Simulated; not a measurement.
Start of a relaxation of (GaAs)7/(MgS)3 wurtzite (10-10) superlattice on GaAs (GaAs and MgS held in this type, which need not be the stable form):

```
CELL_PARAMETERS angstrom
      4.05029     0.00000     0.00000
      0.00000     6.67414     0.00000
      0.00000     0.00000    34.89754
ATOMIC_POSITIONS crystal
  Ga 0.00000 0.00000 0.00000
  As 0.00000 0.37600 0.00000
  Ga 0.50000 0.50000 0.03349
  As 0.50000 0.87600 0.03349
  Ga 0.50000 0.00000 0.10048
  As 0.50000 0.37600 0.10048
  Ga 0.00000 0.50000 0.13397
  As 0.00000 0.87600 0.13397
  Ga 0.00000 0.00000 0.20095
  As 0.00000 0.37600 0.20095
  Ga 0.50000 0.50000 0.23444
  As 0.50000 0.87600 0.23444
  Ga 0.50000 0.00000 0.30143
  As 0.50000 0.37600 0.30143
  Ga 0.00000 0.50000 0.33492
  As 0.00000 0.87600 0.33492
  Ga 0.00000 0.00000 0.40190
  As 0.00000 0.37600 0.40190
  Ga 0.50000 0.50000 0.43539
  As 0.50000 0.87600 0.43539
  Ga 0.50000 0.00000 0.50238
  As 0.50000 0.37600 0.50238
  Ga 0.00000 0.50000 0.53587
  As 0.00000 0.87600 0.53587
  Ga 0.00000 0.00000 0.60285
  As 0.00000 0.37600 0.60285
  Ga 0.50000 0.50000 0.63634
  As 0.50000 0.87600 0.63634
  Mg 0.50000 0.00000 0.70280
  S  0.50000 0.37600 0.70280
  Mg 0.00000 0.50000 0.73576
  S  0.00000 0.87600 0.73576
  Mg 0.00000 0.00000 0.80169
  S  0.00000 0.37600 0.80169
  Mg 0.50000 0.50000 0.83465
  S  0.50000 0.87600 0.83465
  Mg 0.50000 0.00000 0.90058
  S  0.50000 0.37600 0.90058
  Mg 0.00000 0.50000 0.93354
  S  0.00000 0.87600 0.93354
```

Method: PBE (plane waves to 420 eV, PAW). No spin–orbit coupling. Its k-point mesh 8×5×1, Fermi–Dirac width 0.01 eV.

Held fixed: cell quantities a, b, angles; free forces relaxed under 0.02 eV/Å.

Problem. What does it relax into, and how much energy is released?

Solution. The energy falls by 0.252 eV, and the end has space group Pmn2_1, which the start had and the run cannot lower.

```
CELL_PARAMETERS angstrom
      4.05029     0.00000     0.00000
      0.00000     6.67414     0.00000
      0.00000     0.00000    35.01945
ATOMIC_POSITIONS crystal
  Ga 0.00000 0.00231 0.00271
  As 0.00000 0.37081 0.00099
  Ga 0.50000 0.48286 0.03536
  As 0.50000 0.86009 0.03354
  Ga 0.50000 0.99020 0.10057
  As 0.50000 0.36392 0.10223
  Ga 0.00000 0.48966 0.13523
  As 0.00000 0.86378 0.13404
  Ga 0.00000 0.99060 0.20091
  As 0.00000 0.36461 0.20191
  Ga 0.50000 0.49070 0.23513
  As 0.50000 0.86470 0.23435
  Ga 0.50000 0.99087 0.30115
  As 0.50000 0.36488 0.30186
  Ga 0.00000 0.49087 0.33520
  As 0.00000 0.86488 0.33448
  Ga 0.00000 0.99070 0.40121
  As 0.00000 0.36470 0.40200
  Ga 0.50000 0.49060 0.43543
  As 0.50000 0.86461 0.43444
  Ga 0.50000 0.98966 0.50111
  As 0.50000 0.36378 0.50231
  Ga 0.00000 0.49020 0.53578
  As 0.00000 0.86392 0.53412
  Ga 0.00000 0.98286 0.60099
  As 0.00000 0.36009 0.60281
  Ga 0.50000 0.50231 0.63363
  As 0.50000 0.87081 0.63536
  Mg 0.50000 0.02069 0.70423
  S  0.50000 0.39680 0.70023
  Mg 0.00000 0.52735 0.73329
  S  0.00000 0.89916 0.73756
  Mg 0.00000 0.02577 0.80348
  S  0.00000 0.40022 0.79976
  Mg 0.50000 0.52577 0.83287
  S  0.50000 0.90022 0.83658
  Mg 0.50000 0.02735 0.90305
  S  0.50000 0.39916 0.89879
  Mg 0.00000 0.52069 0.93212
  S  0.00000 0.89680 0.93612
```
